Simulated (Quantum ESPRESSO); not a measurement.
# How a calculation on the (111) slab of MoSi2 (cut from a parent of space group no. 139; 18 atoms in the cell) responds to its settings

```
CELL_PARAMETERS angstrom
      4.58502     0.00000     0.00000
      2.29251     8.25329     0.00000
      0.00000     0.00000    18.17070
ATOMIC_POSITIONS crystal
  Si 0.86282 0.17436 0.42980
  Si 0.74580 0.40840 0.33020
  Si 0.59353 0.71294 0.36980
  Si 0.01509 0.86982 0.39020
  Si 0.40140 0.09720 0.54980
  Si 0.28438 0.33124 0.45020
  Si 0.13211 0.63578 0.48980
  Si 0.55367 0.79266 0.51020
  Si 0.93998 0.02005 0.66980
  Si 0.82296 0.25408 0.57020
  Si 0.67069 0.55862 0.60980
  Si 0.09225 0.71551 0.63020
  Mo 0.43896 0.02209 0.41000
  Mo 0.16967 0.56067 0.35000
  Mo 0.97753 0.94493 0.53000
  Mo 0.70824 0.48351 0.47000
  Mo 0.51611 0.86778 0.65000
  Mo 0.24682 0.40635 0.59000
```

Base run A: PBE, GBRV 1.5 ultrasoft (PBE) pseudopotentials in Quantum ESPRESSO, self-consistent single point.

Its settings: ecutwfc = 40 Ry; ecutrho = 320 Ry; occupations = smearing; smearing = gauss; degauss = 0.0147 Ry; mixing_mode = local-TF; potentials = {Si: si_pbe_v1.uspp.F.UPF, Mo: mo_pbe_v1.uspp.F.UPF}; K_POINTS = automatic 4 4 1 0 0 0; tefield = true; dipfield = true; edir = 3; emaxpos = 0.97; eopreg = 0.05; eamp = 0; conv_thr = 1e-11 Ry; mixing_beta = 0.4.

The starting cell has typed, rounded lattice constants, without a prior relaxation at this level. The slab is cut from that crystal, and its faces are unrelaxed. Its lattice was rescaled in the plane by a random factor within 2.5 % of one. Spin polarisation is off. In the base run, forces exceed 1 eV/Å. Without a gap this mesh is coarse (it stands for a supercell whose shortest in-plane vector is 18 Å).

Runs:
- B: pseudopotentials: {Si: si_pbe_v1.uspp.F.UPF, Mo: mo_pbe_v1.uspp.F.UPF} → {Si: si_lda_v1.uspp.F.UPF, Mo: mo_lda_v1.uspp.F.UPF} [LDA (PZ)]
- C: pseudopotentials: {Si: si_pbe_v1.uspp.F.UPF, Mo: mo_pbe_v1.uspp.F.UPF} → {Si: si_pbesol_v1.uspp.F.UPF, Mo: mo_pbesol_v1.uspp.F.UPF} [PBEsol]
- D: input_dft: default → rpbe [RPBE]
- E: input_dft: default → revpbe [revPBE]
- F: input_dft: default → blyp [BLYP]

**Question.** What does run C change against A?

**Answer.** The largest force goes from 1.537 to 1.806 eV/Å.

**Question.** What does run F change against A?

**Answer.** The largest force goes from 1.537 to 1.240 eV/Å.

```
run  largest force (eV/Å)
---  --------------------
A                   1.537
B                   2.018
C                   1.806
D                   1.420
E                   1.451
F                   1.240
```
